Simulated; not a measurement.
```xyz
40
Lattice="4.2077 0.0000 0.0000 0.0000 6.9016 0.0000 0.0000 0.0000 35.3447" Properties=species:S:1:pos:R:3 pbc="T T T"
In     0.0000     0.0476     0.0899
P      0.0000     2.5993    -0.0225
In     2.1039     3.3664     1.2284
P      2.1039     5.9754     1.2017
In     2.1039    -0.0431     3.6386
P      2.1039     2.5414     3.6680
In     0.0000     3.4016     4.8748
P      0.0000     5.9887     4.8494
In     0.0000    -0.0445     7.2797
P      0.0000     2.5410     7.3032
In     2.1039     3.4059     8.5144
P      2.1039     5.9918     8.4930
In     2.1039    -0.0449    10.9216
P      2.1039     2.5410    10.9429
In     0.0000     3.4063    12.1562
P      0.0000     5.9918    12.1328
In     0.0000    -0.0491    14.5611
P      0.0000     2.5379    14.5866
In     2.1039     3.4077    15.7973
P      2.1039     5.9922    15.7679
In     2.1039    -0.0843    18.2075
P      2.1039     2.5246    18.2342
In     0.0000     3.4984    19.3460
P      0.0000     6.0501    19.4585
Mg     0.0000     0.0645    21.8203
S      0.0000     2.6297    21.8259
Mg     2.1039     3.5540    22.8757
S      2.1039     6.0855    22.8798
Mg     2.1039     0.0830    25.1799
S      2.1039     2.6421    25.1882
Mg     0.0000     3.5362    26.2433
S      0.0000     6.0911    26.2261
Mg     0.0000     0.0854    28.5373
S      0.0000     2.6403    28.5546
Mg     2.1039     3.5338    29.6007
S      2.1039     6.0929    29.5924
Mg     2.1039     0.1032    31.9049
S      2.1039     2.6347    31.9008
Mg     0.0000     3.5153    32.9603
S      0.0000     6.0804    32.9547
```

Levels used, each named beside its values: PBE (plane waves to 420 eV, PAW); HSE06 (plane waves to 420 eV, PAW). Geometries and values that name no level are of the first. Scalar-relativistic, without spin–orbit coupling; PBE gaps are too small against experiment. Its k-point mesh 6×4×1, Fermi–Dirac width 0.01 eV. HSE06 ran on meshes of its own (5×3×3); its edges and gaps are taken over the mesh and over extra points off it, mostly where PBE has its edges.

Question: This cell holds two materials in layers. Name them, and give its gap and band alignment.

Answer: A (10-10) superlattice of 6 layers of InP and 4 of MgS (both in the wurtzite type), in-plane lattice that of InP; the cell holds In12P12Mg8S8 (InP and MgS held in this type, which need not be the stable form). Offsets are the edge of MgS less that of InP.
- strain of bulk MgS held on this lattice, in plane and along the normal: +3.78 and +6.30 %, then -4.46 %
- PBE gap of the superlattice over the mesh and listed points off it: 0.75 eV
- valence offset, MgS less InP (PBE): -1.46 eV
- valence offset, MgS less InP (HSE06 edges on the PBE line-up): -1.77 eV
